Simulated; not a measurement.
# (MgO)6/(TiN)6 rock salt (001) superlattice on MgO -3.0%

A (001) superlattice of 6 layers of MgO and 6 of TiN (both in the rock salt type), in-plane lattice that of MgO strained by -3 %; the cell holds Mg6O6Ti6N6. TiN is a metal, and barriers are from its Fermi level to the edges of the other layer.

These are PBE (plane waves to 420 eV, PAW) values and carry that method's errors. Scalar-relativistic, without spin–orbit coupling; the runs are not spin-polarised. Its k-point mesh 13×13×2, Fermi–Dirac width 0.05 eV.

* **period**: 26.10 Å
* **in-plane lattice vector**: 2.918 Å
* **strain of bulk MgO held on this lattice, in plane and along the normal**: -3.00 %, then +2.22 %
* **strain of bulk TiN held on this lattice, in plane and along the normal**: -2.85 %, then +1.28 %
* **hole barrier (PBE)**: 3.35 eV
* **electron barrier (PBE)**: 1.41 eV

```
CELL_PARAMETERS angstrom
      2.91753     0.00000     0.00000
      0.00000     2.91753     0.00000
      0.00000     0.00000    26.10004
ATOMIC_POSITIONS crystal
  Mg 0.00000 0.00000 0.99993
  O  0.50000 0.50000 0.00008
  Mg 0.50000 0.50000 0.08340
  O  0.00000 0.00000 0.08340
  Mg 0.00000 0.00000 0.16669
  O  0.50000 0.50000 0.16669
  Mg 0.50000 0.50000 0.24998
  O  0.00000 0.00000 0.24998
  Mg 0.00000 0.00000 0.33326
  O  0.50000 0.50000 0.33327
  Mg 0.50000 0.50000 0.41674
  O  0.00000 0.00000 0.41659
  Ti 0.00000 0.00000 0.50629
  N  0.50000 0.50000 0.50086
  Ti 0.50000 0.50000 0.58508
  N  0.00000 0.00000 0.58488
  Ti 0.00000 0.00000 0.66539
  N  0.50000 0.50000 0.66809
  Ti 0.50000 0.50000 0.75127
  N  0.00000 0.00000 0.74858
  Ti 0.00000 0.00000 0.83159
  N  0.50000 0.50000 0.83179
  Ti 0.50000 0.50000 0.91038
  N  0.00000 0.00000 0.91581
```
